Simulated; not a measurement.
**A computed series for BaF2: element substitutions**

Base system: BaF2 (space group P6_3/mmc, No. 194; a = 4.358 Å, c = 5.996 Å; a cell from a computed database, its experimental status unchecked).

Each row replaces one element on all its sites; cell and atoms are relaxed.

Levels (PAW): PBEsol (420 eV, scalar-relativistic without spin-orbit coupling); HSE06 (420 eV, no spin-orbit coupling).

Band gaps by level, all at the geometries relaxed with PBEsol:

```
case      PBEsol    HSE06
-------  -------  -------
base     5.98 eV  8.12 eV
F → Br   2.83 eV      ___
Ba → Ca  6.02 eV      ___
Ba → Mg  5.27 eV  7.59 eV
```

Q: Complete the table.

A: 
- F → Br, HSE06: 4.02 eV
- Ba → Ca, HSE06: 8.36 eV

Single points use the geometry relaxed with PBEsol. HSE06 was sampled on its mesh, a few special points and the semilocal edge points, so its gap is an upper bound. Whether these cells are dynamically stable was not tested. As relaxed here, BaBr2, CaF2 and MgF2 are hypothetical phases, not in the database extracts checked. MgF2 changed shape or symmetry markedly on relaxing and may have left the parent's structure type.
